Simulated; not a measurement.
Band-edge transport in semiconductors and insulators: WS₂ (P6_3/mmc) under several functionals (unnamed code without spin-orbit coupling). The PBE cell:

```cif
data_S4W2
_chemical_formula_sum 'W2 S4'
_space_group_name_H-M_alt 'P63/mmc'
_space_group_IT_number 194
_space_group_name_Hall '-P 6c 2c'
_cell_length_a 3.15413
_cell_length_b 3.15413
_cell_length_c 12.14009
_cell_angle_alpha 90.000
_cell_angle_beta 90.000
_cell_angle_gamma 120.000
loop_
_atom_site_label
_atom_site_type_symbol
_atom_site_symmetry_multiplicity
_atom_site_Wyckoff_symbol
_atom_site_fract_x
_atom_site_fract_y
_atom_site_fract_z
_atom_site_occupancy
W1 W 2 c 0.33333 0.66667 0.25000 1
S1 S 4 f 0.66667 0.33333 0.12029 1
```

```tsv
Functional	cell relaxed with	volume (Å³/atom)	band gap	electron conductivity mass	hole conductivity mass	Seebeck coefficient, n-type 1e19 cm⁻³
PBE	PBE+d3bj	17.43	0.88 eV	0.52 mₑ	0.65 mₑ	-363 μV/K
PBEsol	PBEsol+d3bj	16.49	0.65 eV	0.45 mₑ	0.57 mₑ	-345 μV/K
```

For the band gap, PBE gives 0.88 eV and PBEsol 0.65 eV: PBE lies 37 % above.

The PBE and PBEsol rows stand on cells whose volumes differ by 5.7 %, so the difference holds the effect of the cell as well as that of the functional.

Masses are for dilute carriers at 300 K, harmonic means over directions unless an axis is named. Seebeck coefficients are for the stated density at 300 K, with one relaxation time for all states and whether or not that doping can be reached. Spin-orbit coupling is left out; in tungsten compounds it can shift and split bands near the edges.

PBEsol with a dispersion correction tends to overbind, so the cell can be several per cent short, in bad cases over ten, which usually narrows a gap: WS2 (P6_3/mmc).
